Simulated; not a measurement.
Consider a periodic stack without vacuum, hexagonal WC (1 0 0) on tetragonal BaTiO3 (0 0 1) (film strained to the substrate, started from cuts of the bulks and a machine-learned relaxation; slabs Ba4Ti4O12 and W8C8, which can lie off the formulas): substrate slab Ba4Ti4O12, film W8C8, surface cells [[0, 1], [-1, 0]] and [[-1, 1], [-1, -1]], film strained by -3.5 and -1.0 %, outermost planes OTi/BaO and C/W as cut, which need not be the usual terminations and can put a slab off its formula. Its start:

```
CELL_PARAMETERS angstrom
      3.98572     0.00000    -0.01532
      0.00000     3.98572     0.01837
      1.54940    -1.85919    29.81309
ATOMIC_POSITIONS crystal
  Ba 0.93614 0.07232 0.12751
  Ti 0.45132 0.55383 0.06219
  O  0.44922 0.55952 0.12404
  O  0.48852 0.00983 0.05686
  O  0.99283 0.51401 0.05693
  Ba 0.88460 0.13178 0.26908
  Ti 0.40304 0.60908 0.20098
  O  0.39128 0.62794 0.26283
  O  0.42263 0.08873 0.19486
  O  0.92523 0.59101 0.19489
  Ba 0.83519 0.18877 0.40966
  Ti 0.35725 0.65522 0.34132
  O  0.34152 0.68719 0.40303
  O  0.36482 0.16540 0.33542
  O  0.86681 0.66373 0.33540
  Ba 0.77939 0.25229 0.55328
  Ti 0.30303 0.72141 0.48205
  O  0.29943 0.73799 0.54270
  O  0.31918 0.21277 0.47647
  O  0.82276 0.71478 0.47654
  W  0.00549 0.49741 0.68697
  W  0.50485 0.99648 0.68695
  C  0.89797 0.85573 0.63774
  C  0.14257 0.10122 0.63795
  W  0.22390 0.78474 0.77568
  W  0.72224 0.28596 0.77570
  C  0.99212 0.01267 0.72203
  C  0.49461 0.50984 0.71576
  W  0.44029 0.07382 0.86366
  W  0.94037 0.57379 0.86324
  C  0.21238 0.29797 0.80565
  C  0.71186 0.79856 0.80566
  W  0.66279 0.36904 0.94762
  W  0.15144 0.85634 0.94744
  C  0.42930 0.58678 0.89241
  C  0.92925 0.08709 0.89246
```

The start was prepared with a machine-learned potential, and the result is one local minimum, with the in-plane cell held and forces under 0.04 eV/Å; the film can end far from its bulk form.

These are PBE (plane waves to 420 eV, PAW) values and carry that method's errors. Scalar-relativistic, without spin–orbit coupling; the runs are not spin-polarised. Its k-point mesh 8×8×1, Fermi–Dirac width 0.05 eV.

Task: Predict the relaxed interface.

Result: 
* **interface area**: 15.9 Å²
* **period**: 28.91 Å
* **heights between the nearest atoms of the two slabs at the two interfaces**: 2.34 and 2.03 Å
* **Ti–W contacts across the interfaces within 1.22 times the sum of covalent radii**: 4, mean 3.01 Å
* **Ba–C contacts across the interfaces within 1.22 times the sum of covalent radii**: 3, mean 3.17 Å
* **O–W contacts across the interfaces within 1.22 times the sum of covalent radii**: 2, mean 2.03 Å
* **Ba–W contacts across the interfaces within 1.22 times the sum of covalent radii**: 2, mean 4.31 Å
